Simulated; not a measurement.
An input (r2SCAN, PAW, 500 eV (no spin-orbit coupling)):

Input:
```yaml
crystal:
  lattice:
    - [-0.0010210256, 2.8603302276, 2.9288848022]
    - [2.8769583585, -0.0196912076, 2.9475549842]
    - [2.8864393102, 2.8884813614, -0.0291721594]
  atoms:
    - { symbol: Si, position: [0, 0, 0] }
    - { symbol: Y, position: [0.5, 0.5, 0.5] }
basis: { ecutwfc: 500, ecutrho_ratio: 4, xc_grid: 4, fft_grid_basis: typed }
kpoints: { mp_grid: { grid: [14, 14, 14] } }
hamiltonian:
  xc: r2scan
  dispersion: none
  pseudopotentials: { kind: paw }
scf: { occupations: { method: fermi_dirac, width: 0.05 }, convergence: { dr2_threshold: 0.0000000002 } }
relax: { f_tol: 0.005, max_steps: 50 }
output: { forces: true, stress: true }
checkpoint: { write: state.ck, write_every: 1000 }
```

Task: Which set-up lines will the program print for symmetry, k-points, plane waves at Γ and bands?

Result: Space group P-1 (ITA 2) with 2 operations, k-points 1376 of 2744, 1251 plane waves at Γ, 12 bands.

Task: And the final pressure?

Result: 0.88 GPa (compression positive).

The cell is a slightly strained rocksalt YSi, a hypothetical structure, run without spin and with the lattice held fixed. How far the stress depends on the k-mesh was not tested. Relaxations can't break the symmetry they start with, and stability was not tested.
